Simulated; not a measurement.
```
HgS
1.0
    3.93284     0.00000     0.00000
   -1.96642     3.40594     0.00000
    0.00000     0.00000     9.21063
Hg S
3 3
Cartesian
  2.64334   0.00000   6.14042
 -1.32167   2.28920   3.07021
  0.64475   1.11674   0.00000
  2.12986   0.00000   1.53510
 -1.06493   1.84451   7.67552
  0.90149   1.56143   4.60531
```

A single point on HgS with a change (pressure 5 GPa), its geometry relaxed at that pressure with PBEsol without spin-orbit coupling.

The values are results of DFT with PBEsol, PAW potentials and a 420 eV plane-wave cutoff, with spin-orbit coupling, not measurements. Settings: 9×9×4 k-points, 0.05 eV Fermi–Dirac smearing.

Predict the pressure.

4.25 GPa.

Predict the band gap.

0.78 eV.

Single points use the geometry relaxed with PBEsol. Load acts through the strain it causes; cell and atoms are relaxed under it. Whether these cells are dynamically stable was not tested. Competing high-pressure phases were not computed. The cell was made from HgS (space group P3_221, No. 154; made of chains) by this change: pressure 5 GPa.
